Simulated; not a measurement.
**KMgF3, response to strain**

The reference is KMgF3 in the cubic perovskite structure (space group Pm-3m, No. 221; a = 3.991 Å). Axes: x, y, z lie along the cube axes.

Strains are applied to the cell and any free atomic positions relax; under biaxial strain the out-of-plane vector relaxes too.

Level of theory: DFT with PBEsol, PAW potentials and a 420 eV plane-wave cutoff, without spin-orbit coupling.

Notes on the quantities. energy relative to the base: free energy F.

```json
[
 {"case": "base", "out-of-plane strain": "–", "band gap": "7.12 eV", "energy relative to the base": "0 meV/atom"},
 {"case": "biaxial strain +1.50 %, plane normal [111], relaxed out of plane", "out-of-plane strain": "-0.92 %", "band gap": "6.95 eV", "energy relative to the base": "+2.6 meV/atom"},
 {"case": "biaxial strain +2.00 %, plane normal [111], relaxed out of plane", "out-of-plane strain": "-1.21 %", "band gap": "6.90 eV", "energy relative to the base": "+4.5 meV/atom"},
 {"case": "biaxial strain +2.50 %, plane normal [111], relaxed out of plane", "out-of-plane strain": "-1.50 %", "band gap": "6.84 eV", "energy relative to the base": "+7.0 meV/atom"}
]
```

Whether these cells are dynamically stable was not tested.
